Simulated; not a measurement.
Unnamed-code run on LaCoSi2 (Cm, 8 atoms in the cell): self-consistent single point.

Method: PBEsol, default PAW files made with PBE (plane waves; the unnamed code).

```xyz
8
Lattice="2.1263 -8.3189 0.0000 2.1263 8.3189 0.0000 0.0000 0.0000 4.1045" Properties=species:S:1:pos:R:3 pbc="T T T"
La     2.1263    -1.8065     3.1284
La     2.1263     1.8065     1.0261
Co     2.1263    -5.2981     3.0784
Co     2.1263     5.2981     1.0261
Si     2.1263    -7.5916     3.0784
Si     2.1263     7.5916     1.0261
Si     2.1263     4.1666     3.0784
Si     2.1263    -4.1666     1.0261
```

Reference input (self-consistent single point, DFT, PBEsol, plane waves, default PAW files made with PBE): basis.ecutwfc = 30.9 Ry; kpoints.mp_grid.grid = 5 5 5; hamiltonian.xc = pbesol; hamiltonian.pseudopotentials = {kind: paw} (the program's default PAW files); scf.occupations.method = gaussian; scf.occupations.width = 0.0073 Ry. This run's input differs from it in these lines:

Unnamed-code input:
```diff
@@ -19,3 +19,3 @@
   mp_grid:
-    grid: [5, 5, 5]
+    grid: [8, 8, 8]
 hamiltonian:
@@ -26,4 +26,4 @@
   occupations:
-    method: gaussian
-    width: 0.0073 Ry
+    method: fermi_dirac
+    width: 0.0735 Ry
 output:
```

Output, abridged:

```
SCF iter   1: F=—  HF=-25012.287710 eV  |F-HF|=—  |Δ(HF+E_count)|=         —  Δρ=1.33e-1  dr2=3.56e1  ethr=1.77e-3  ⟨swp⟩=7.6  Hψ=106548  notcnv=0
all-band conjugate gradients solve this SCF's bands
automatic band count: the SCF goes on with 100 bands, as 68 were too few: the levels above may hold too much charge
preconditioner: auto → Kerker (q_TF=auto, 2.427 Å⁻¹)
SCF iter   2: F=—  HF=-25011.078322 eV  |F-HF|=—  |Δ(HF+E_count)|=    1.21e0  Δρ=7.36e-2  dr2=1.18e1  ethr=1.77e-3  ⟨swp⟩=1.0  Hψ=17250  notcnv=0
   [... lines left out ...]
SCF iter   6: F=—  HF=-25010.243422 eV  |F-HF|=—  |Δ(HF+E_count)|=   1.77e-5  Δρ=1.67e-4  dr2=3.87e-5  ethr=6.10e-7  ⟨swp⟩=2.0  Hψ=15300  notcnv=0
SCF iter   7: F=—  HF=-25010.243435 eV  |F-HF|=—  |Δ(HF+E_count)|=   1.32e-5  Δρ=5.24e-5  dr2=4.56e-6  ethr=5.38e-8  ⟨swp⟩=2.0  Hψ=23578  notcnv=0
SCF iter   8: F=—  HF=-25010.243434 eV  |F-HF|=—  |Δ(HF+E_count)|=   4.59e-7  Δρ=2.33e-5  dr2=9.40e-7  ethr=6.34e-9  ⟨swp⟩=1.0  Hψ=15000  notcnv=0
SCF iter   9: F=-25010.243434 eV  HF=-25010.243434 eV  |F-HF|=9.02e-8  |Δ(HF+E_count)|=   6.93e-8  Δρ=6.58e-6  dr2=9.69e-8  ethr=1.39e-10  ⟨swp⟩=6.2  Hψ=53714  notcnv=0
SCF 1 converged in 9 iterations: F = -25010.243434 eV  dr2 = 9.69e-8
Free energy (F): -25010.243434 eV
Internal energy: -24990.885891 eV  (E = F + TS)
E sigma→0 (E₀):  -25000.564663 eV
Entropy (-TS):   -19.357543 eV (-2419.693 meV/atom)
Fermi energy:    12.236634 eV
--- Forces (eV/Å), atoms counted from 1 ---
  atom   1  La     0.00000000     0.49147989    -0.31597759
  atom   2  La     0.00000000    -0.48879322     0.01331737
  atom   3  Co     0.00000000     0.23045696    -0.00096564
  atom   4  Co     0.00000000    -0.23305296     0.08184853
  atom   5  Si     0.00000000    -0.73242617    -0.00040025
  atom   6  Si     0.00000000     0.73748478     0.14570352
  atom   7  Si     0.00000000    -0.16090639    -0.00438963
  atom   8  Si     0.00000000     0.15575690     0.08086568
--- Stress (GPa, compression-positive) ---
        4.793205       0.000000       0.000000
        0.000000       5.332323      -0.084249
        0.000000      -0.084249       6.115502
  P = ⅓ Tr σ = 5.4137 GPa (54.137 kbar)
  The stress holds the Pulay correction. Without it, at fixed plane waves, as pw.x and ABINIT print it: P = 5.3744 GPa
```

The run converged in 9 iterations. Against the reference run the free energy falls by 1.18 eV/atom, the pressure goes from -4.71 to 5.41 GPa and the largest force goes from 0.334 to 0.752 eV/Å.

The starting cell comes from a database of computed structures (which also holds hypothetical and non-ambient phases and stackings), without a prior relaxation at this level. Its lattice was rescaled by up to half a per cent. One atom was moved a little off its site on purpose. Spin polarisation is off. The Fermi–Dirac width of 0.0735 Ry stands for very hot electrons: the free energy falls through the entropy term, and the pressure of 5.41 GPa and the larger forces come mainly from this smearing, so they don't describe the cold crystal. With the reference's narrow smearing the same cell has -4.71 GPa, that is, it is somewhat stretched. The unnamed code's pressure includes its estimate of the finite-basis (Pulay) stress.

Cost on one core of a shared machine: roughly 5 min.
